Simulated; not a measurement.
Given:

```
CELL_PARAMETERS angstrom
      0.00000     2.65662     2.65662
      2.65662     0.00000     2.65662
      2.65662     2.65662     0.00000
ATOMIC_POSITIONS crystal
  Al 0.00000 0.00000 0.00000
  P  0.75000 0.75000 0.75000
```

Calculation: r2SCAN with spin-orbit coupling, rigid bands (plane waves, PAW). Condition of this run: hydrostatic pressure 10 GPa (the target of the relaxation). Geometry: cell and atoms relaxed with r2SCAN, then loaded as said.

Problem. Predict the electron conductivity mass (n e² τ/σ) at 300 K, by direction if it differs.

Solution. 0.32 mₑ.

Problem. What conductivity effective mass do dilute holes have at 300 K?

Solution. 0.66 mₑ.

Problem. And the band gap?

Solution. 1.72 eV at this level; semilocal functionals usually fall short of the measured gap.

Rigid bands, one relaxation time for all states, no polarons.
